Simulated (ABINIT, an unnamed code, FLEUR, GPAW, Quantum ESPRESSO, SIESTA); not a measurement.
## Code comparison for YBrO (P4/nmm, 6 atoms in the cell)

Self-consistent single point.

```
YBrO
1.0
    3.81821     0.00000     0.00000
    0.00000     3.81821     0.00000
    0.00000     0.00000     8.59219
Y Br O
2 2 2
Direct
  0.00000   0.50000   0.13019
  0.50000   0.00000   0.86981
  0.00000   0.50000   0.67878
  0.50000   0.00000   0.32122
  0.00000   0.00000   0.00000
  0.50000   0.50000   0.00000
```

Shared settings, as the unnamed code writes them: kpoints.mp_grid.grid = 3 3 2; scf.occupations.method = fermi_dirac; scf.occupations.width = 0.05 eV. Potentials and cutoffs stand in the table.

```tsv
code	model	pressure (GPa)	largest force (eV/Å)	gap on the mesh (eV)	cutoff
GPAW	PBEsol, GPAW PAW datasets PBEsol (made by gpaw-setup)	–	0.034	4.432	900 eV
SIESTA	GGA PBEsol, numerical atomic orbitals DZP, PseudoDojo PBEsol standard norm-conserving potentials (rewritten from UPF to PSML)	-1.43	0.311	4.393	grid 400 Ry
unnamed code	PBEsol, PAW files made with PBE	-0.47	0.059	4.429	default
ABINIT	PBEsol, norm-conserving pseudopotentials (PseudoDojo nc-sr-04 PBEsol standard)	-0.46	0.042	4.431	42 Ha
FLEUR	PBEsol, all-electron FLAPW (FLEUR), scalar-relativistic valence	–	0.029	4.464	Kmax 4.4 1/bohr
Quantum ESPRESSO	PBEsol, PseudoDojo standard norm-conserving (PBESOL) pseudopotentials	-0.46	0.042	4.431	85 Ry
```

A dash marks a value that a program does not give, or that is left out as unsure.

Gaps are read on the mesh.

The spread over the programs that give each value: pressure within 0.97 GPa; largest force within 0.282 eV/Å; gap on the mesh within 0.071 eV.

SIESTA uses small atom-centred bases, whose incompleteness enters pressures, forces and empty levels differently from a plane-wave cutoff. FLEUR treats all electrons, but the usual bases taken here (sphere radii, linearisation, local orbitals, empty states) were not tested for convergence, so the values are no reference for the others. The unnamed code's pressure is given at a fixed set of plane waves, as the other plane-wave codes print theirs; with its correction for the finite basis it is -0.35 GPa. The pressure of GPAW is left out: its cutoff lies under the one at which its stress was checked. In the force vectors, SIESTA (by 0.269) lies more than 0.08 eV/Å from the median of the plane-wave programs.

On the base mesh (7 7 3) the same programs gave: the unnamed code pressure -0.73 GPa, gap on the mesh 4.444 eV; Quantum ESPRESSO pressure -0.71 GPa, gap on the mesh 4.445 eV; ABINIT pressure -0.72 GPa, gap on the mesh 4.445 eV; GPAW gap on the mesh 4.447 eV; FLEUR gap on the mesh 4.479 eV; SIESTA pressure -1.67 GPa, gap on the mesh 4.409 eV.

The starting cell comes from a database of computed structures (which also holds hypothetical and non-ambient phases and stackings), without a prior relaxation at this level. Its lattice was rescaled by a random factor within 2.5 % of one.

Left out of this page: CP2K (on another mesh).

Keys are those of the unnamed code.
